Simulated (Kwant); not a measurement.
Kwant, Hückel tight-binding model, one pz orbital an atom, one spin, coherent transport at 0 K. Conductance is in e²/h.

Device: π system c1ccc2cc3cc4ccccc4cc3cc2c1 between two chain leads. The π system is taken as planar. Atoms are numbered from 0 in the order of the SMILES. Site energies (eV, carbon 0): [0.0, 0.0, 0.0, 0.0, 0.0, 0.0, 0.0, 0.0, 0.0, 0.0, 0.0, 0.0, 0.0, 0.0, 0.0, 0.0, 0.0, 0.0]. Bonds (i, j, β in eV): (0,1,-2.4) (1,2,-2.4) (2,3,-2.4) (3,4,-2.4) (4,5,-2.4) (5,6,-2.4) (6,7,-2.4) (7,8,-2.4) (8,9,-2.4) (9,10,-2.4) (10,11,-2.4) (11,12,-2.4) (12,13,-2.4) (13,14,-2.4) (14,15,-2.4) (15,16,-2.4) (16,17,-2.4) (17,0,-2.4) (16,3,-2.4) (14,5,-2.4) (12,7,-2.4). Leads: chains of hopping −3.6 eV, joined by −0.72 eV to atoms 0 and 9.

Site energies and bond integrals are typed Hückel values.

Sweep values stay those of the base run.

One input was changed, with this effect: transmission at E = 0 0.00058 → 0.0052.

Which change was it?
A) contacts moved from atoms [0, 9] to [2, 6]
B) contacts moved from atoms [0, 9] to [2, 15]
C) contacts moved from atoms [0, 9] to [2, 13]
D) contacts moved from atoms [0, 9] to [0, 2]
E) contacts moved from atoms [0, 9] to [2, 4]
F) contacts moved from atoms [0, 9] to [2, 11]

B, contacts moved from atoms [0, 9] to [2, 15]
